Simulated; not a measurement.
C interstitial in hcp Ti. Method: PBE, PAW (plane waves to 420 eV).

Input file:

Input:
```yaml
crystal:
  lattice:
    - [8.81591145, 0.0, 0.0]
    - [0.0, 10.1797377, 0.0]
    - [0.0, 0.0, 9.30305716]
  atoms:
    - { symbol: Ti, position: [0.0, 0.16666665, 0.125] }
    - { symbol: Ti, position: [0.0, 0.33333335, 0.375] }
    - { symbol: Ti, position: [0.1666666667, 0.08333335, 0.375] }
    - { symbol: Ti, position: [0.1666666667, 0.41666665, 0.125] }
    - { symbol: Ti, position: [0.0, 0.16666665, 0.625] }
    - { symbol: Ti, position: [0.0, 0.33333335, 0.875] }
    - { symbol: Ti, position: [0.1666666667, 0.08333335, 0.875] }
    - { symbol: Ti, position: [0.1666666667, 0.41666665, 0.625] }
    - { symbol: Ti, position: [0.0, 0.66666665, 0.125] }
    - { symbol: Ti, position: [0.0, 0.83333335, 0.375] }
    - { symbol: Ti, position: [0.1666666667, 0.58333335, 0.375] }
    - { symbol: Ti, position: [0.1666666667, 0.91666665, 0.125] }
    - { symbol: Ti, position: [0.0, 0.66666665, 0.625] }
    - { symbol: Ti, position: [0.0, 0.83333335, 0.875] }
    - { symbol: Ti, position: [0.1666666667, 0.58333335, 0.875] }
    - { symbol: Ti, position: [0.1666666667, 0.91666665, 0.625] }
    - { symbol: Ti, position: [0.3333333333, 0.16666665, 0.125] }
    - { symbol: Ti, position: [0.3333333333, 0.33333335, 0.375] }
    - { symbol: Ti, position: [0.5, 0.08333335, 0.375] }
    - { symbol: Ti, position: [0.5, 0.41666665, 0.125] }
    - { symbol: Ti, position: [0.3333333333, 0.16666665, 0.625] }
    - { symbol: Ti, position: [0.3333333333, 0.33333335, 0.875] }
    - { symbol: Ti, position: [0.5, 0.08333335, 0.875] }
    - { symbol: Ti, position: [0.5, 0.41666665, 0.625] }
    - { symbol: Ti, position: [0.3333333333, 0.66666665, 0.125] }
    - { symbol: Ti, position: [0.3333333333, 0.83333335, 0.375] }
    - { symbol: Ti, position: [0.5, 0.58333335, 0.375] }
    - { symbol: Ti, position: [0.5, 0.91666665, 0.125] }
    - { symbol: Ti, position: [0.3333333333, 0.66666665, 0.625] }
    - { symbol: Ti, position: [0.3333333333, 0.83333335, 0.875] }
    - { symbol: Ti, position: [0.5, 0.58333335, 0.875] }
    - { symbol: Ti, position: [0.5, 0.91666665, 0.625] }
    - { symbol: Ti, position: [0.6666666667, 0.16666665, 0.125] }
    - { symbol: Ti, position: [0.6666666667, 0.33333335, 0.375] }
    - { symbol: Ti, position: [0.8333333333, 0.08333335, 0.375] }
    - { symbol: Ti, position: [0.8333333333, 0.41666665, 0.125] }
    - { symbol: Ti, position: [0.6666666667, 0.16666665, 0.625] }
    - { symbol: Ti, position: [0.6666666667, 0.33333335, 0.875] }
    - { symbol: Ti, position: [0.8333333333, 0.08333335, 0.875] }
    - { symbol: Ti, position: [0.8333333333, 0.41666665, 0.625] }
    - { symbol: Ti, position: [0.6666666667, 0.66666665, 0.125] }
    - { symbol: Ti, position: [0.6666666667, 0.83333335, 0.375] }
    - { symbol: Ti, position: [0.8333333333, 0.58333335, 0.375] }
    - { symbol: Ti, position: [0.8333333333, 0.91666665, 0.125] }
    - { symbol: Ti, position: [0.6666666667, 0.66666665, 0.625] }
    - { symbol: Ti, position: [0.6666666667, 0.83333335, 0.875] }
    - { symbol: Ti, position: [0.8333333333, 0.58333335, 0.875] }
    - { symbol: Ti, position: [0.8333333333, 0.91666665, 0.625] }
    - { symbol: C, position: [0.333333, 0.0, 0.0] }
  host:
    repeats: [3, 2, 2]
    atoms:
      - { symbol: Ti, position: [0.0, 0.3333333, 0.25] }
      - { symbol: Ti, position: [0.0, 0.6666667, 0.75] }
      - { symbol: Ti, position: [0.5, 0.1666667, 0.75] }
      - { symbol: Ti, position: [0.5, 0.8333333, 0.25] }
basis:
  ecutwfc: 420
  ecutrho_ratio: 4
  xc_grid: 2
kpoints:
  mp_grid: { grid: [4, 4, 4], shift: [0.5, 0.5, 0.5] }
hamiltonian:
  xc: pbe
  dispersion: none
  pseudopotentials: { kind: paw }
scf:
  n_extra_bands: 68
  occupations: { method: fermi_dirac, width: 0.05 }
relax:
  f_tol: 0.02
  max_steps: 90
checkpoint:
  write: qp0m0.run
  write_every: 1000
output:
  forces: true
```

Program output, shortened and rounded:

```
WARN the atoms were moved onto the symmetric positions of the space group found under crystal.symmetry.tolerance 1.0e-5 (fractional …
Relaxation: its limit of steps is 90 (relax.max_steps)
WARN dft: RAYON_NUM_THREADS=4 ignored (pool sized by the plan → 4); use --threads N
Pseudopotentials: kind: paw
Pseudopotential: Ti, paw, valence charge 12
Pseudopotential: C, paw, valence charge 4
Functional definition: PBE
Crystal: 49 atoms, lattice volume = 834.890 Å³
Basis set: ecut = 420 eV, 16353 PW (Γ), exchange–correlation on 120×144×128 points (8 copies of the dense FFT grid, shifted against one another)
Bands: 358, of which v1, the nominal top of the filled ones, is band 290 counted from 1 (289 counted from 0)
Symmetry: 4 space group operations
Space group: P2/m (ITA 10), of the structure as read, at distance tolerance 9.4e-5 Å
k-points: 16 of 64
Initial density: superposition of atomic densities (neutral atoms: chi_scale 0, normalization atom), corrected by the library's trained network
Initial wavefunctions: pseudopotential atomic-orbital guess
Eigensolver: davidson
Functional: x = pbe(κ = 0.804, μ = 0.219515), c = pbe(β = 0.066725)
SCF iter   1: F=—  HF=-120236.665581 eV  |F-HF|=—  |Δ(HF+E_count)|=         —  Δρ=6.81e-3  dr2=1.33e0  ethr=1.77e-3  ⟨swp⟩=9.4  Hψ=25700  notcnv=0
all-band conjugate gradients solve this SCF's bands
preconditioner: auto → Kerker (q_TF=auto, 2.568 Å⁻¹)
SCF iter   2: F=—  HF=-120236.610771 eV  |F-HF|=—  |Δ(HF+E_count)|=   5.48e-2  Δρ=3.21e-3  dr2=3.19e-1  ethr=2.29e-4  ⟨swp⟩=2.4  Hψ=7343  notcnv=0
SCF iter   3: F=—  HF=-120236.599960 eV  |F-HF|=—  |Δ(HF+E_count)|=   1.08e-2  Δρ=7.20e-4  dr2=6.96e-3  ethr=5.51e-5  ⟨swp⟩=1.3  Hψ=5735  notcnv=0
SCF iter   4: F=—  HF=-120236.600607 eV  |F-HF|=—  |Δ(HF+E_count)|=   6.46e-4  Δρ=2.53e-4  dr2=5.55e-4  ethr=1.20e-6  ⟨swp⟩=2.1  Hψ=7474  notcnv=0
SCF iter   5: F=—  HF=-120236.600540 eV  |F-HF|=—  |Δ(HF+E_count)|=   6.63e-5  Δρ=6.81e-5  dr2=3.91e-5  ethr=9.57e-8  ⟨swp⟩=2.1  Hψ=7342  notcnv=0
SCF iter   6: F=-120236.600534 eV  HF=-120236.600536 eV  |F-HF|=2.16e-6  |Δ(HF+E_count)|=   4.25e-6  Δρ=1.67e-5  dr2=3.12e-6  ethr=1.72e-9  ⟨swp⟩=4.1  Hψ=16150  notcnv=0
SCF 1 converged in 6 iterations: F = -120236.600534 eV  dr2 = 3.12e-6
relax step   1: F+E_penalty+E_count = -120236.60053388 eV  Δ(F+E_penalty+E_count) = +0.000e0 eV  max|allowed force component| = 5.046e-1 eV/Å  Δτ_max = 0.0000 Å  (6 SCF iters, dr2 threshold 1.00e-5 eV, accepted)
relax step   2: F+E_penalty+E_count = -120236.64283148 eV  Δ(F+E_penalty+E_count) = -4.230e-2 eV  max|allowed force component| = 2.998e-1 eV/Å  Δτ_max = 0.0746 Å  (6 SCF iters, dr2 threshold 1.59e-5 eV, accepted)
relax step   3: F+E_penalty+E_count = -120236.71761587 eV  Δ(F+E_penalty+E_count) = -7.478e-2 eV  max|allowed force component| = 5.700e-2 eV/Å  Δτ_max = 0.0405 Å  (6 SCF iters, dr2 threshold 5.62e-6 eV, accepted)
relax step   4: F+E_penalty+E_count = -120236.72064872 eV  Δ(F+E_penalty+E_count) = -3.033e-3 eV  max|allowed force component| = 2.984e-2 eV/Å  Δτ_max = 0.0059 Å  (6 SCF iters, accepted)
relax step   5: F+E_penalty+E_count = -120236.72047563 eV  Δ(F+E_penalty+E_count) = +1.731e-4 eV  max|allowed force component| = 3.630e-2 eV/Å  Δτ_max = 0.0089 Å  (7 SCF iters, rejected (line search))
relax step   6: F+E_penalty+E_count = -120236.72154755 eV  Δ(F+E_penalty+E_count) = -8.988e-4 eV  max|allowed force component| = 2.617e-3 eV/Å  Δτ_max = 0.0037 Å  (6 SCF iters, accepted)
the relaxation is at rest under the 4 symmetry operations that the run kept from its start: a minimum is not shown …
SCF converged after 6 iterations
Free energy (F): -120236.721548 eV
Harris-Foulkes:  -120236.721548 eV  (|F-HF|=6.36e-9)
Internal energy: -120236.342785 eV  (E = F + TS)
E sigma→0 (E₀):  -120236.532166 eV
Entropy (-TS):   -0.378763 eV (-7.730 meV/atom)
Fermi energy:    13.418213 eV
--- Per-component energies (eV) ---
  E_band       = -7496.378537
  E_kinetic    = 13170.027535
  E_local      = -39034.280685  (includes V_loc(G=0)·N_el)
  E_nonlocal   = 409.166847
  E_hartree    = 16041.104938
  E_xc         = -4730.671024
  E_vxc        = -5918.200233  (∫ρ·V_xc dr)
  E_paw        = -50380.935278  (= ΣΔE_a)
  E_vpaw       = -8205.311974  (= ΣTr[D̂ρ^β])
  E_aug_tail   = 0.005601  (compensation charges beyond the density's cutoff)
  E_ewald      = -55710.760719
  E_smearing   = -0.378763  (= −TS)
  E_closure    = 0.000000  (closes the sum)
  Σ components = -120236.721548   (vs F -120236.721548, Δ=0.00e0)
  [band-id]    e_kinetic+e_local+e_nonlocal+2·e_hartree+e_vxc+e_vpaw+e_augmentation_tail = -7496.383034   (vs E_band -7496.378537, Δ=-4.50e-3)
--- Forces (eV/Å), atoms counted from 1 ---
  atom   1  Ti     0.00073021    -0.00068192     0.00021563
  atom   2  Ti     0.00025940     0.00104770     0.00126864
  atom   3  Ti     0.00095905    -0.00021851    -0.00028145
  atom   4  Ti    -0.00060034     0.00099885     0.00133938
  atom   5  Ti    -0.00141315     0.00039220    -0.00074621
  atom   6  Ti    -0.00025040     0.00033318     0.00043642
  atom   7  Ti     0.00080209    -0.00165838     0.00081687
  atom   8  Ti    -0.00003573     0.00020881     0.00071264
  atom   9  Ti    -0.00025040    -0.00033318    -0.00043642
  atom  10  Ti    -0.00141315    -0.00039220     0.00074621
  atom  11  Ti    -0.00003573    -0.00020881    -0.00071264
  atom  12  Ti     0.00080209     0.00165838    -0.00081687
  atom  13  Ti     0.00025940    -0.00104770    -0.00126864
  atom  14  Ti     0.00073021     0.00068192    -0.00021563
  atom  15  Ti    -0.00060034    -0.00099885    -0.00133938
  atom  16  Ti     0.00095905     0.00021851     0.00028145
  atom  17  Ti    -0.00000000    -0.00110327    -0.00201422
  atom  18  Ti    -0.00000000     0.00007902     0.00261716
  atom  19  Ti    -0.00095905    -0.00021851    -0.00028145
  atom  20  Ti     0.00060034     0.00099885     0.00133938
  atom  21  Ti    -0.00000000     0.00077734     0.00113563
  atom  22  Ti    -0.00000000     0.00136200    -0.00012023
  atom  23  Ti    -0.00080209    -0.00165838     0.00081687
  atom  24  Ti     0.00003573     0.00020881     0.00071264
  atom  25  Ti     0.00000000    -0.00136200     0.00012023
  atom  26  Ti     0.00000000    -0.00077734    -0.00113563
  atom  27  Ti     0.00003573    -0.00020881    -0.00071264
  atom  28  Ti    -0.00080209     0.00165838    -0.00081687
  atom  29  Ti     0.00000000    -0.00007902    -0.00261716
  atom  30  Ti     0.00000000     0.00110327     0.00201422
  atom  31  Ti     0.00060034    -0.00099885    -0.00133938
  atom  32  Ti    -0.00095905     0.00021851     0.00028145
  atom  33  Ti    -0.00073021    -0.00068192     0.00021563
  atom  34  Ti    -0.00025940     0.00104770     0.00126864
  atom  35  Ti     0.00000000    -0.00069929    -0.00095134
  atom  36  Ti     0.00000000     0.00010583    -0.00013221
  atom  37  Ti     0.00141315     0.00039220    -0.00074621
  atom  38  Ti     0.00025040     0.00033318     0.00043642
  atom  39  Ti     0.00000000     0.00060055    -0.00032376
  atom  40  Ti     0.00000000     0.00097466     0.00062708
  atom  41  Ti     0.00025040    -0.00033318    -0.00043642
  atom  42  Ti     0.00141315    -0.00039220     0.00074621
  atom  43  Ti    -0.00000000    -0.00097466    -0.00062708
  atom  44  Ti    -0.00000000    -0.00060055     0.00032376
  atom  45  Ti    -0.00025940    -0.00104770    -0.00126864
  atom  46  Ti    -0.00073021     0.00068192    -0.00021563
  atom  47  Ti    -0.00000000    -0.00010583     0.00013221
  atom  48  Ti    -0.00000000     0.00069929     0.00095134
  atom  49  C      0.00000000     0.00000000     0.00000000
  max |Σ_I F_I| component: 7.59e-19 eV/Å
--- Band table ---
  band table: none
--- Relaxed structure (6 steps of the walk, 5 accepted, 0 SCFs on fresh bases) ---
  F+E_penalty+E_count = -120236.72154755 eV   max|allowed force component| = 2.617e-3 eV/Å
  atoms:
    - { symbol: Ti, position: [-0.001850, 0.167940, 0.128056] }
    - { symbol: Ti, position: [-0.000182, 0.333613, 0.374581] }
    - { symbol: Ti, position: [0.165047, 0.084419, 0.375831] }
    - { symbol: Ti, position: [0.166310, 0.417085, 0.125284] }
    - { symbol: Ti, position: [-0.002082, 0.167904, 0.624836] }
    - { symbol: Ti, position: [-0.000597, 0.333747, 0.874134] }
    - { symbol: Ti, position: [0.166740, 0.083369, 0.869189] }
    - { symbol: Ti, position: [0.165619, 0.416483, 0.624453] }
    - { symbol: Ti, position: [-0.000597, 0.666253, 0.125866] }
    - { symbol: Ti, position: [-0.002082, 0.832096, 0.375164] }
    - { symbol: Ti, position: [0.165619, 0.583517, 0.375547] }
    - { symbol: Ti, position: [0.166740, 0.916631, 0.130811] }
    - { symbol: Ti, position: [-0.000182, 0.666387, 0.625419] }
    - { symbol: Ti, position: [-0.001850, 0.832060, 0.871944] }
    - { symbol: Ti, position: [0.166310, 0.582915, 0.874716] }
    - { symbol: Ti, position: [0.165047, 0.915581, 0.624169] }
    - { symbol: Ti, position: [0.333333, 0.166783, 0.130556] }
    - { symbol: Ti, position: [0.333333, 0.336262, 0.374547] }
    - { symbol: Ti, position: [0.501620, 0.084419, 0.375831] }
    - { symbol: Ti, position: [0.500357, 0.417085, 0.125284] }
    - { symbol: Ti, position: [0.333333, 0.168767, 0.624005] }
    - { symbol: Ti, position: [0.333333, 0.335562, 0.871517] }
    - { symbol: Ti, position: [0.499927, 0.083369, 0.869189] }
    - { symbol: Ti, position: [0.501048, 0.416483, 0.624453] }
    - { symbol: Ti, position: [0.333333, 0.664438, 0.128483] }
    - { symbol: Ti, position: [0.333333, 0.831233, 0.375995] }
    - { symbol: Ti, position: [0.501048, 0.583517, 0.375547] }
    - { symbol: Ti, position: [0.499927, 0.916631, 0.130811] }
    - { symbol: Ti, position: [0.333333, 0.663738, 0.625453] }
    - { symbol: Ti, position: [0.333333, 0.833217, 0.869444] }
    - { symbol: Ti, position: [0.500357, 0.582915, 0.874716] }
    - { symbol: Ti, position: [0.501620, 0.915581, 0.624169] }
    - { symbol: Ti, position: [0.668517, 0.167940, 0.128056] }
    - { symbol: Ti, position: [0.666849, 0.333613, 0.374581] }
    - { symbol: Ti, position: [0.833333, 0.082317, 0.375134] }
    - { symbol: Ti, position: [0.833333, 0.417212, 0.125510] }
    - { symbol: Ti, position: [0.668749, 0.167904, 0.624836] }
    - { symbol: Ti, position: [0.667264, 0.333747, 0.874134] }
    - { symbol: Ti, position: [0.833333, 0.083892, 0.874786] }
    - { symbol: Ti, position: [0.833333, 0.417126, 0.624631] }
    - { symbol: Ti, position: [0.667264, 0.666253, 0.125866] }
    - { symbol: Ti, position: [0.668749, 0.832096, 0.375164] }
    - { symbol: Ti, position: [0.833333, 0.582874, 0.375369] }
    - { symbol: Ti, position: [0.833333, 0.916108, 0.125214] }
    - { symbol: Ti, position: [0.666849, 0.666387, 0.625419] }
    - { symbol: Ti, position: [0.668517, 0.832060, 0.871944] }
    - { symbol: Ti, position: [0.833333, 0.582788, 0.874490] }
    - { symbol: Ti, position: [0.833333, 0.917683, 0.624866] }
    - { symbol: C, position: [0.333333, 5.04273e-20, -2.33085e-20] }
```
